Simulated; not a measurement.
Surface energy of the (210) surface of rock-salt NbN (a high-symmetry phase, unstable at 0 K; its symmetry holds it in the bulk cell, but not in the relaxed slab) in its 1x1 cell (cut with top plane N + Nb, bottom plane N + Nb), outermost plane spacing 0.99 Å in the ideal cut, worked from total energies, which count from the potentials' own zero.

Computed with PBE (plane waves to 420 eV, PAW).

Model: 22-atom slab, N11Nb11, 9.9 Å thick at the start (thin: gaps and levels are the slab's own), 9x8x1 mesh, Fermi-Dirac 0.1 eV, dipole correction, all atoms relaxed; held to the part of the start's symmetry that mesh and held atoms allow; no spin, no spin-orbit, no U.

```
quantity                                              value
-------------------------------------------  --------------
slab, N11Nb11                                -54316.2173 eV
bulk cell, NNb, on the slab's in-plane mesh   -4938.2123 eV
area of one face                                  21.858 Å²
```

Task: What surface energy follows, as the mean over the slab's two faces?

Result: the slab holds N = 11 bulk cells, so E(slab) − N·E(bulk) = 4.118 eV. Divided by 2A = 43.72 Å² this is 94.2 meV/Å², and with 1 eV/Å² = 16.02 J/m², γ = 1.51 J/m². The slab's atoms leave their rock-salt sites even next to its middle plane, while the bulk cell stays undistorted, so this γ also takes in energy gained by distortion of the interior and isn't purely a cost of the surface.
